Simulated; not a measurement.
A user runs the unnamed code on a (100) slab of AlP (cut from a parent of space group no. 131; 12 atoms in the cell) and asks whether the run is sound. The aim is a self-consistent single point with DFT, PBE, plane waves, default PAW files.

Cell that was meant: a = 3.4784 Å, b = 6.1248 Å, c = 18.7073 Å, α = 90.00°, β = 90.00°, γ = 90.00°.

Part of the input:

Unnamed-code input:
```yaml
    - { symbol: P, position_ang: [0.000000, 4.593567, 10.224400] }
    - { symbol: P, position_ang: [0.000000, 1.531189, 13.707306] }
    - { symbol: P, position_ang: [0.000000, 4.593567, 13.707306] }
basis:
  ecutrho_ratio: 2
kpoints:
  mp_grid: { grid: [8, 5, 1] }
hamiltonian:
```

Output, abridged:

```
WARN basis.ecutwfc = 420 eV, the default
WARN basis.ecutrho_ratio = 2 (ecutrho = 840 eV) is below the records' recommended cutoff
   [... lines left out ...]
Bands: 36, of which v1, the nominal top of the filled ones, is band 24 counted from 1 (23 counted from 0)
Symmetry: 4 space group operations
Space group: Pmm2 (ITA 25), of the structure as read, at distance tolerance 7.4e-5 Å
k-points: 15 of 40
Initial density: superposition of atomic densities (neutral atoms: chi_scale 0, normalization atom), corrected by the library's trained network
Initial wavefunctions: pseudopotential atomic-orbital guess
Eigensolver: davidson
Functional: x = pbe(κ = 0.804, μ = 0.2195149727645171), c = pbe(β = 0.06672455060314922)
SCF iter   1: F=—  HF=-7755.740594 eV  |F-HF|=—  |Δ(HF+E_count)|=         —  Δρ=3.03e-3  dr2=1.63e-1  ethr=1.77e-3  ⟨swp⟩=14.1  Hψ=4198  notcnv=0  defer=9
all-band conjugate gradients solve this SCF's bands
preconditioner: auto → LDOS
SCF iter   2: F=—  HF=-7755.726673 eV  |F-HF|=—  |Δ(HF+E_count)|=   1.39e-2  Δρ=1.27e-3  dr2=3.29e-2  ethr=3.41e-4  ⟨swp⟩=2.6  Hψ=948  notcnv=0  defer=37
   [... lines left out ...]
SCF iter   6: F=—  HF=-7755.725731 eV  |F-HF|=—  |Δ(HF+E_count)|=   7.94e-4  Δρ=1.89e-5  dr2=4.03e-6  ethr=1.07e-7  ⟨swp⟩=2.7  Hψ=797  notcnv=0  defer=35
SCF iter   7: F=—  HF=-7755.725731 eV  |F-HF|=—  |Δ(HF+E_count)|=   1.88e-7  Δρ=7.09e-6  dr2=6.22e-7  ethr=8.40e-9  ⟨swp⟩=2.3  Hψ=783  notcnv=0  defer=35
SCF iter   8: F=-7755.725731 eV  HF=-7755.725731 eV  |F-HF|=1.04e-8  |Δ(HF+E_count)|=   4.99e-8  Δρ=2.23e-6  dr2=2.88e-8  ethr=2.08e-10  ⟨swp⟩=15.9  Hψ=3291  notcnv=0
SCF 1 converged in 8 iterations: F = -7755.725731 eV  dr2 = 2.88e-8
Free energy (F): -7755.725731 eV
Internal energy: -7755.691571 eV  (E = F + TS)
E sigma→0 (E₀):  -7755.708651 eV
Entropy (-TS):   -0.034160 eV (-2.847 meV/atom)
Fermi energy:    1.659162 eV
--- Forces (eV/Å), atoms counted from 1 ---
  atom   1  Al     0.00000000     0.00000000     0.32173547
  atom   2  Al     0.00000000     0.00000000    -1.07186442
  atom   3  Al     0.00000000     0.00000000    -0.08163190
  atom   4  Al     0.00000000     0.00000000     0.04513411
  atom   5  Al     0.00000000     0.00000000     0.07987563
  atom   6  Al     0.00000000     0.00000000     0.31803767
  atom   7  P      0.00000000    -0.23140313    -0.40115051
   [... lines left out ...]
  P = ⅓ Tr σ = 5.4933 GPa (54.933 kbar)
  The stress holds the Pulay correction, which leaves out the density cutoff's part. Without it, at fixed plane waves, as pw.x and ABINIT print it …
settings of this run that can trade accuracy for cost: basis.ecutrho_ratio < 4. Do not mix this run's numbers with those of runs without the same settings …
```

Q: Is this run sound? If not, what is wrong?

A: Its setup is not sound, though the results shown here are barely hurt. The fault is a density cutoff of only twice the orbital cutoff, which is too low to trust without a check. The charge density holds wave vectors up to twice those of the orbitals (four times the energy cutoff), and augmentation charges can need more still. To fix it, restore the density cutoff. The run converged in 8 iterations, and against the sound input the free energy hardly moves (within 1 meV/atom) and the largest force stays at 1.072 eV/Å. The full log also holds (shortened here): “WARN basis.ecutrho_ratio = 2 (ecutrho = 840 eV) is below the records' recommended cutoff”.

An input that runs soundly differs in these lines (not the only fix; some lines may just follow from the change or write a value another way):
```diff
-basis:
-  ecutrho_ratio: 2
```

With that input, the run converged in 8 iterations: free energy E − TS (on the zero of these files) -7755.7216 eV; Fermi level (on the code's own zero) 1.66 eV; pressure averaged over the cell with its vacuum 5.49 GPa; largest force (vector length) 1.072 eV/Å (DFT, PBE, plane waves, default PAW files).

On the sound input: the starting cell was generated: these elements placed on a structure prototype, without a prior relaxation; it need not be a known phase or ordering of this composition. The slab is cut from that crystal, and its faces are unrelaxed. Its lattice was rescaled in the plane by a random factor within 2.5 % of one. Spin polarisation is off, though cut faces can carry moments; the slab shows no gap. The two faces of this cut differ, and no dipole correction was used. Forces in this geometry exceed 1 eV/Å.
